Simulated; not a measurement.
# NaYS2, response to strain

Consider NaYS$_{2}$ (space group R-3m, No. 166; a model cell).

```yaml
crystal:
  lattice:
    - [1.99217, 1.15018, 6.68167]
    - [-1.99217, 1.15018, 6.68167]
    - [0.00000, -2.30036, 6.68167]
  atoms:
    - { symbol: Y, position: [0.00000, 0.00000, 0.00000] }
    - { symbol: Na, position: [0.50000, 0.50000, 0.50000] }
    - { symbol: S, position: [0.25787, 0.25787, 0.25787] }
    - { symbol: S, position: [0.74213, 0.74213, 0.74213] }
```

Cartesian axes are those of the cell as printed.

Strains are applied to the cell and any free atomic positions relax; under biaxial strain the out-of-plane vector relaxes too.

Levels (PAW): PBE (420 eV, no spin-orbit coupling); PBEsol (420 eV, no SOC).

The base cell above is that of PBE; each level relaxes its own structures.

Notes on the quantities. energy relative to the base: free energy F.

| case | energy relative to the base, PBE | energy relative to the base, PBEsol |
|---|---|---|
| biaxial strain +3.03 %, plane normal [001], relaxed out of plane | +15 meV/atom | +15 meV/atom |
| isotropic strain −0.92 % | +2.6 meV/atom | (withheld) |
| isotropic strain −0.32 % | +0.3 meV/atom | (withheld) |
| uniaxial strain ε_yy = +0.99 % | +0.7 meV/atom | (withheld) |
| uniaxial strain ε_yy = +2.93 % | +6.2 meV/atom | +6.3 meV/atom |
| uniaxial strain ε_zz = −1.99 % | +1.9 meV/atom | +1.9 meV/atom |
| uniaxial strain ε_zz = −1.36 % | +0.9 meV/atom | (withheld) |
| strain tensor (xx, yy, zz, yz, xz, xy) = (+0.69, −0.82, +1.84, +0.13, −0.27, −0.72) % | +2.8 meV/atom | +2.8 meV/atom |
| strain tensor (xx, yy, zz, yz, xz, xy) = (+2.90, +0.44, +0.99, −0.57, −0.56, −0.52) % | +8.6 meV/atom | (withheld) |
| tensor shear ε_yz = +2.25 % | +3.5 meV/atom | (withheld) |
| tensor shear ε_yz = +3.60 % | +9.3 meV/atom | +10 meV/atom |
| tensor shear ε_xy = +3.63 % | +15 meV/atom | +15 meV/atom |

**Question.** What belongs in the blanks?

**Answer.** 
- isotropic strain −0.92 %, energy relative to the base, PBEsol: +2.7 meV/atom
- isotropic strain −0.32 %, energy relative to the base, PBEsol: +0.3 meV/atom
- uniaxial strain ε_yy = +0.99 %, energy relative to the base, PBEsol: +0.7 meV/atom
- uniaxial strain ε_zz = −1.36 %, energy relative to the base, PBEsol: +0.9 meV/atom
- strain tensor (xx, yy, zz, yz, xz, xy) = (+2.90, +0.44, +0.99, −0.57, −0.56, −0.52) %, energy relative to the base, PBEsol: +8.8 meV/atom
- tensor shear ε_yz = +2.25 %, energy relative to the base, PBEsol: +3.9 meV/atom

The two levels differ by at most about 1.0 meV/atom. Near ties aside, they put the cases in the same order.

Stability against distortions was not tested.
